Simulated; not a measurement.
The reference is HgSe in the zinc blende structure (space group F-43m, No. 216; a = 6.133 Å).

Structures relaxed with the program, PBEsol, PAW, cutoff 420 eV, spin-orbit coupling left out.

Base:

Simulated powder pattern, Cu Kα, λ = 1.54184 Å (kinematic, ideal powder, no thermal factors, no anomalous dispersion; the 8 strongest lines at most, above 2 %, up to 2θ = 90°):

```
2θ (°)  I/Imax (%)    hkl
------  ----------  -----
25.15          100  (111)
29.12           16  (200)
41.65           68  (220)
49.28           50  (311)
60.37           11  (400)
66.45           21  (331)
76.02           24  (422)
81.56           16  (511)
```

After one change:

Simulated powder pattern, Cu Kα, λ = 1.54184 Å (kinematic, ideal powder, no thermal factors, no anomalous dispersion; the 8 strongest lines at most, above 2 %, up to 2θ = 90°):

| 2θ (°) | I/Imax (%) |
|---|---|
| 24.65 | 100 |
| 28.54 | 16 |
| 40.80 | 68 |
| 48.25 | 50 |
| 59.07 | 12 |
| 64.99 | 21 |
| 74.28 | 24 |
| 79.64 | 16 |

Question: Which of these changes matches the shifts?
A) isotropic strain +2.00 %
B) isotropic strain −1.50 %
C) isotropic strain +3.00 %
D) isotropic strain +2.50 %

Answer: A, isotropic strain +2.00 %. Its volume per atom is 30.60 Å³ against 28.83 Å³, and its space group is F-43m (No. 216).

No phonon test of stability was made. All final runs are without spin polarisation.
